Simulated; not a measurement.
# What uniaxial strain ε_zz = −2.00 % does to TlBr

Base system: TlBr in the CsCl type structure (space group Pm-3m, No. 221; a = 3.915 Å). Axes: x, y, z lie along the cube axes.

Modification: uniaxial strain ε_zz = −2.00 %, all other strain components held at zero, atoms relaxed at fixed cell.

All numbers come from plane-wave PAW DFT at the PBEsol level (unnamed code 420 eV), no spin-orbit coupling. Γ-centred 9×9×9 mesh, Fermi–Dirac width 0.05 eV.

The volume per atom decreases by 0.60 Å³, from 29.99 Å³ to 29.39 Å³ and the space group changes from Pm-3m (No. 221) to P4/mmm (No. 123). The shortest interatomic distance drops by 0.022 Å (3.390 Å → 3.368 Å) and the energy increases by 1.7 meV/atom. The pressure (mean of the normal stresses, compression positive) goes from zero to 0.57 GPa and the band gap shrinks by 0.16 eV to 1.43 eV. The gap character amounts to indirect, X → Z and the smallest direct gap shrinks by 0.10 eV to 1.49 eV. The electron mass changes from 0.14 mₑ along k, 0.20 mₑ across (at X) to 0.13 mₑ along k, 0.20 mₑ across (at X) and the valley order (the lowest conduction-band minima on the path, energy above the VBM, named in the base's zone) changes from X along ⟨100⟩ 1.59 eV; R along ⟨111⟩ 1.81 eV to X along [001] 1.43 eV; X along [010] 1.55 eV; R along [111] 1.61 eV. The stress (xx, yy, zz, yz, xz, xy; compression positive) comes out as (0.40, 0.40, 0.91, 0.00, 0.00, 0.00) GPa.

Final structure:

```
CELL_PARAMETERS angstrom
      3.91453     0.00000     0.00000
      0.00000     3.91453     0.00000
      0.00000     0.00000     3.83624
ATOMIC_POSITIONS crystal
  Tl 0.00000 0.00000 0.00000
  Br 0.50000 0.50000 0.50000
```

Spin-orbit coupling, missing from the scalar runs, can matter with Tl. Masses are band curvatures over ±0.01 Å⁻¹ around the edge. Along k means along the line from Γ to the band edge. No phonon test of stability was made. Labels are those of the standard path for the cell's own space group.
